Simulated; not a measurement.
# Mg2Ge: response to strain

The parent structure is Mg₂Ge in the anti-fluorite structure (space group Fm-3m, No. 225; a = 6.286 Å). Axes: x, y, z lie along the cube axes.

Strains are applied to the cell and any free atomic positions relax.

Computed with LDA (PAW, without spin-orbit coupling).

Notes on the quantities. energy relative to the base: free energy F; pressure: mean of the normal stresses, compression positive.

| variant | shortest interatomic distance | band gap | energy relative to the base | pressure |
|---|---|---|---|---|
| base | 2.722 Å | 0.10 eV | 0 meV/atom | 0.0 GPa |
| tensor shear ε_xy = +0.86 % | 2.709 Å | zero | +0.9 meV/atom | 0.0 GPa |
| tensor shear ε_xy = +1.14 % | 2.705 Å | zero | +1.6 meV/atom | 0.0 GPa |
| tensor shear ε_xy = +1.43 % | 2.701 Å | zero | +2.4 meV/atom | 0.0 GPa |
| tensor shear ε_xy = +0.57 % | 2.714 Å | 0.06 eV | +0.4 meV/atom | 0.01 GPa |
| tensor shear ε_xy = +2.00 % | 2.693 Å | zero | +4.8 meV/atom | 0.1 GPa |
| tensor shear ε_xy = +1.71 % | 2.697 Å | zero | +3.5 meV/atom | 0.1 GPa |

Whether these cells are dynamically stable was not tested. All final runs are without spin polarisation. Gaps under 0.05 eV, about the width of the smearing, are given as zero. The zero or small gap of Mg2Ge can change with the level of theory.
